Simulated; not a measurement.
Defect migration in chalcopyrite CuInS2: interstitial H, charge state +1. These are PBE, PAW (plane waves to 420 eV) values and carry that method's errors.

64-site cell at the relaxed PBE lattice, one k-point at (0.250, 0.250, 0.250), smearing 0.05 eV, spin-restricted, no finite-size correction. No zero-point or tunnelling terms. PBE gaps are too small, and in this host the defect's levels may merge with the bands. The charge state is imposed; whether it is stable for some Fermi level was not computed. Sites that were not tried may lie lower.

Barriers: single points on a 2×2×2 k-point mesh shifted by half a step at the bands' geometries (they differ from the bands' own by up to 0.06 eV, and are uncertain by about as much).

Relaxed starting cell (atoms counted from 1):

```xyz
65
Lattice="11.1602 0.0000 0.0000 0.0000 11.1602 0.0000 0.0000 0.0000 11.2231" Properties=species:S:1:pos:R:3 pbc="T T T"
Cu    -0.0181     0.0284     0.0183
Cu    -0.0095     5.5833     0.0075
Cu     5.5648    -0.0187    -0.0120
Cu     5.5836     5.5867     0.0089
Cu    -0.0092     2.7882     2.7984
Cu     0.0016     8.3668     2.7946
Cu     5.5815     2.7946     2.8011
Cu     5.5949     8.3683     2.8073
In     2.7753     2.8066     0.0379
In     2.8083     8.3399     0.0382
In     8.3452     2.7909     0.0288
In     8.3749     8.3643     0.0095
In     2.7960     0.0067     2.8054
In     2.7939     5.5943     2.8059
In     8.3407    -0.0064     2.7833
In     8.3692     5.5887     2.8050
S      4.3497     4.1940     1.4073
S      4.3508     9.7623     1.4130
S      9.9201     4.1834     1.4019
S      9.9243     9.7692     1.4014
S      1.3666     4.0320     4.1746
S      1.3968     9.5734     4.1859
S      6.9621     4.0159     4.1856
S      6.9631     9.5936     4.2016
S      1.2189     1.3836     1.4018
S      1.2144     6.9578     1.3947
S      6.7765     1.3776     1.3885
S      6.8030     6.9673     1.3932
S      4.1973     1.5556     4.2047
S      4.1861     7.1455     4.2040
S      9.7369     1.5568     4.1840
S      9.7577     7.1504     4.2029
Cu     2.8585     2.8883     5.5289
Cu     2.7780     8.3484     5.6075
Cu     8.3523     2.7955     5.5944
Cu     8.3626     8.3730     5.6111
Cu     3.1708    -0.4011     8.7893
Cu     2.8047     5.5908     8.4153
Cu     8.3597    -0.0008     8.4319
Cu     8.3642     5.5896     8.4213
In    -0.1153    -0.1067     5.5089
In    -0.0028     5.6021     5.5987
In     5.6018     0.0106     5.6150
In     5.5894     5.5891     5.5947
In    -0.1326     2.9218     8.5236
In     0.0058     8.3472     8.4226
In     5.6122     2.8202     8.3991
In     5.6053     8.3395     8.4370
S      1.3500     1.6155     6.7986
S      1.5602     6.9669     7.0158
S      7.1514     1.3958     7.0168
S      7.1387     6.9697     7.0082
S      4.2072     1.2819     9.8364
S      4.1770     6.7934     9.8179
S      9.7380     1.2232     9.8209
S      9.7513     6.8000     9.8107
S      4.0279     4.1945     7.0042
S      4.0367     9.7183     6.9876
S      9.5569     4.2031     6.9725
S      9.5746     9.7381     7.0306
S      1.4110     4.3744     9.8295
S      1.3786     9.9061     9.8643
S      6.9807     4.3572     9.8291
S      6.9783     9.9193     9.8241
H      2.0107     0.7487     7.6698
```
Cell charge +1.

End state 1 differs by these moves (Å; atoms that move under 0.08 Å are left out):

```
atom  element     Δx     Δy     Δz
----  -------  -----  -----  -----
33         Cu   0.30   0.29  -0.30
37         Cu  -0.30   0.30  -0.29
49          S   0.00  -0.44   0.44
65          H   0.00   1.30  -1.30
```

### Question
Estimate the forward and backward barriers to end state 1 that PBE, PAW returns for this input.

### Answer
forward 0.52 eV, backward 0.52 eV; at the saddle point atom 65 has neighbours S at 1.36 Å. The saddle point's order was not checked, and it lies on a symmetry element of the cell, where a band can be held.
